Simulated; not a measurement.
**Effect of pressure 0.7 GPa on FeCo**

Start from FeCo (space group Cmmm, No. 65; a = 2.7827 Å, b = 3.9820 Å, c = 3.9425 Å; ferromagnetic; a cell from a computed database, its experimental status unchecked).

It is then changed as follows: a hydrostatic pressure of 0.7 GPa.

Level of theory: PBEsol (PAW, no SOC). Γ-centred 20×20×12 mesh, Fermi–Dirac width 0.05 eV.

The volume per atom decreases by 0.03 Å³, from 10.92 Å³ to 10.89 Å³ and the density increases by 0.027 g/cm³ (8.73 g/cm³ → 8.75 g/cm³). The band gap remains zero and the magnetic state is still ferromagnetic. The largest site moment hardly moves (2.56 μB against 2.55 μB).

Final structure:

```
CELL_PARAMETERS angstrom
      1.38990    -1.98887     0.00000
      1.38990     1.98887     0.00000
      0.00000     0.00000     3.93855
ATOMIC_POSITIONS crystal
  Fe 0.50000 0.50000 0.50000
  Co 0.00000 0.00000 0.00000
```

The magnetic state is the one reached from the starting moments; the real material's order can differ, and small cells can't hold many antiferromagnetic ones. Load acts through the strain it causes; cell and atoms are relaxed under it. Stability against distortions was not tested.
